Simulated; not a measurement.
What x(Pt) = 0.5, 4 atoms, R-3m does to PbS

Take PbS in the rock salt structure (space group Fm-3m, No. 225; a = 5.903 Å) as the base.

The other end (x = 1) is PtS in the rock salt structure (space group Fm-3m, No. 225; a hypothetical phase, not in the database extracts checked): 15.40 Å³/atom, gap zero; this end may not be an ambient phase.

One thing is altered: Pt replaces 50.0 % of the Pb, ordered in a cell of 4 atoms (starting symmetry R-3m) and fully relaxed.

Level of theory: PBEsol, PAW, cutoff 420 eV, no spin-orbit coupling. Settings: 15×15×15 k-points, 0.05 eV Fermi–Dirac smearing, for the changed cell.

```json
[
 {"quantity": "volume per atom", "base": "25.71 Å³", "changed": "20.48 Å³", "shift": "-5.23 Å³"},
 {"quantity": "shortest interatomic distance", "base": "5.577 bohr", "changed": "4.537 bohr", "shift": "-1.040 bohr"},
 {"quantity": "band gap", "base": "0.19 eV", "changed": "zero", "shift": "–"},
 {"quantity": "mixing energy (to 0.01 eV only: unlike meshes or grids) (against an end that may be hypothetical)", "base": "–", "changed": "-0.01 eV/atom", "shift": "–"},
 {"quantity": "deviation of the volume from the linear (Vegard-type) interpolation", "base": "–", "changed": "-0.4 %", "shift": "–"},
 {"quantity": "mean first-shell distances", "base": "–", "changed": "Pb–S 3.245 Å (end compound 2.951 Å), Pt–S 2.401 Å (end compound 2.488 Å)", "shift": "–"}
]
```

Cost of the whole job for the changed cell (relaxation, final SCF and bands): roughly 7 core-minutes.

Each cell is one ordered arrangement of few atoms, which overstates ordering effects compared with a random alloy. Spin-orbit coupling, missing from the scalar runs, can matter with Pb. Whether these cells are dynamically stable was not tested. The final runs are not spin-polarised. PtPbS2 has a high density of states at the Fermi level and may be magnetic at this level. Under x(Pt) = 0.5, 4 atoms, R-3m the cell changed shape so far that it is another structure. The zero or small gap of PbS can change with the level of theory.
